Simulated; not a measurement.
Related cells compared by their work function (top / bottom face where they differ).

Cell A: a slab of Ag (fcc, Fm-3m) cut along (111), 33 atoms, hexagonal cell of 5.87 Å (29.8 Å²), symmetry P3m1, 17.9 Å thick under 16 Å of vacuum, in-plane vectors held at the crystal's; planes from bottom to top: Ag4 × 8 | O; added, foreign or displaced atoms, above the top plane: O bound to 3 Ag at 2.12 Å; spin state with PBE: run without spin, k-point mesh 7×7×1.
```
CELL_PARAMETERS angstrom
      5.86595     0.00000     0.00000
      2.93298     5.08006     0.00000
      0.00000     0.00000    33.96723
ATOMIC_POSITIONS crystal
  Ag 0.83356 0.33322 0.23716
  Ag 0.33322 0.33322 0.23716
  Ag 0.83333 0.83333 0.23724
  Ag 0.33322 0.83356 0.23716
  Ag 0.00009 0.00009 0.30733
  Ag 0.49983 0.00009 0.30733
  Ag 0.00009 0.49983 0.30733
  Ag 0.50000 0.50000 0.30736
  Ag 0.16667 0.16667 0.37717
  Ag 0.66680 0.16641 0.37702
  Ag 0.16641 0.66680 0.37702
  Ag 0.66680 0.66680 0.37702
  Ag 0.83260 0.33370 0.44708
  Ag 0.33370 0.33370 0.44708
  Ag 0.83333 0.83333 0.44723
  Ag 0.33370 0.83260 0.44708
  Ag 0.00021 0.00021 0.51724
  Ag 0.49959 0.00021 0.51724
  Ag 0.00021 0.49959 0.51724
  Ag 0.50000 0.50000 0.51767
  Ag 0.16667 0.16667 0.58743
  Ag 0.66773 0.16454 0.58739
  Ag 0.16454 0.66773 0.58739
  Ag 0.66773 0.66773 0.58739
  Ag 0.83451 0.33275 0.65680
  Ag 0.33275 0.33275 0.65680
  Ag 0.83333 0.83333 0.65926
  Ag 0.33275 0.83451 0.65680
  Ag 0.99240 0.99240 0.72876
  Ag 0.51519 0.99240 0.72876
  Ag 0.99240 0.51519 0.72876
  Ag 0.50000 0.50000 0.72466
  O  0.16667 0.16667 0.76306
```

Cell B: a slab of Ag (fcc, Fm-3m) cut along (111), 9 atoms, hexagonal cell of 2.93 Å (7.4 Å²), symmetry P3m1, 18.0 Å thick under 16 Å of vacuum, in-plane vectors held at the crystal's; planes from bottom to top: Ag × 8 | O; added, foreign or displaced atoms, above the top plane: O bound to 3 Ag at 2.12 Å; spin state with PBE: run without spin, k-point mesh 18×18×1.
```xyz
9
Lattice="2.9330 0.0000 0.0000 1.4665 2.5400 0.0000 0.0000 0.0000 33.9672" Properties=species:S:1:pos:R:3 pbc="T T T"
Ag     2.9330     1.6934     8.0288
Ag     0.0000     0.0000    10.4117
Ag     1.4665     0.8467    12.7900
Ag     2.9330     1.6934    15.1795
Ag     0.0000     0.0000    17.5729
Ag     1.4665     0.8467    19.9693
Ag     2.9330     1.6934    22.3569
Ag     0.0000     0.0000    24.7201
O      1.4665     0.8467    25.9914
```

Computed with an electronic-structure code (plane waves, PAW), the program's default PAW set, cutoff 420 eV, 500 eV for r2SCAN. The structures are at rest with PBE, within the held lattices; other levels are single points on them. Neutral cells; Fermi-Dirac smearing of at most 0.10 eV in the solids, energies taken to zero width. The lattices are those relaxed with PBE, so at other levels the solids can be strained, which adds to the spread. Larger cells are relaxed from a start prepared with the learned potential CHGNet, on a coarser mesh till forces fall under 0.03 eV/Å, which some starts already meet. Cells are local rest points, mostly with their start's symmetry. No correction for cell size. The runs are scalar-relativistic, without spin-orbit coupling. A dispersion term ran beside these levels; it doesn't touch the electrons. Vacuum level less Fermi level; the slabs are metallic.

Question: Predict the work function (top / bottom face where they differ) (eV) of each cell with PBE.

Answer: 
```json
[
 {"system": "A", "PBE": "5.59 / 4.41"},
 {"system": "B", "PBE": "8.23 / 4.40"}
]
```

With PBE the top face's value of B exceeds that of A by 2.64 eV.

Question: How do the other levels compare?

Answer: 
```
system       r2SCAN
------  -----------
A       5.66 / 4.36
B       8.62 / 4.35
```

With r2SCAN the top face's value of B exceeds that of A by 2.96 eV.

The program is a quantum-chemistry and plane-wave code.
